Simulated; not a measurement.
# How a calculation on a (100) slab of ZrB2 (cut from a parent of space group no. 191; 12 atoms in the cell) responds to its settings

```
ZrB2
1.0
    3.16752     0.00000     0.00000
    0.00000     3.55239     0.00000
    0.00000     0.00000    26.05820
Zr B
4 8
Direct
  0.75369   0.00310   0.34197
  0.24430   0.00242   0.44696
  0.74699   0.00079   0.55304
  0.24557   0.99775   0.65878
  0.24941   0.49778   0.37760
  0.24883   0.49371   0.30717
  0.75342   0.49880   0.48157
  0.74961   0.50694   0.41199
  0.25444   0.49590   0.58788
  0.25698   0.49470   0.51658
  0.75896   0.50155   0.69368
  0.73780   0.50655   0.62278
```

Base run A: the program with PBEsol, PAW files made with PBE, self-consistent single point.

Its settings: kpoints.mp_grid.grid = 6 5 1; hamiltonian.xc = pbesol; hamiltonian.pseudopotentials = {kind: paw} (the program's default PAW files); scf.occupations.method = methfessel_paxton; scf.occupations.width = 0.05 eV.

The starting cell comes from a database of computed structures (which also holds hypothetical and non-ambient phases and stackings), without a prior relaxation at this level. The slab is cut from that crystal, and its faces are unrelaxed. Its atoms were displaced at random. Spin polarisation is off, though cut faces can carry moments; the slab shows no gap. In the base run, forces exceed 1 eV/Å. Without a gap this mesh is coarse (it stands for a supercell whose shortest in-plane vector is 18 Å).

ΔF is the free energy per atom less that of run A. 

```csv
run,"scf.mixing.algorithm, scf.mixing.ndim",ΔF (meV/atom),largest force (eV/Å),iterations
A,"default (the program chose MSR1), default",0.00,1.936,12
B,"anderson, default",0.00,1.936,13
C,"broyden, default",0.00,1.936,13
D,"broyden, 20",0.00,1.936,13
E,"msr1, default",0.00,1.936,12
```

Runs B, C, D, E reached the same state as A (within 1 meV/atom).

Left out of this page: 2 runs of the series unsound by tests on forces, stress, charge or solver warnings.

Keys are those of the program.
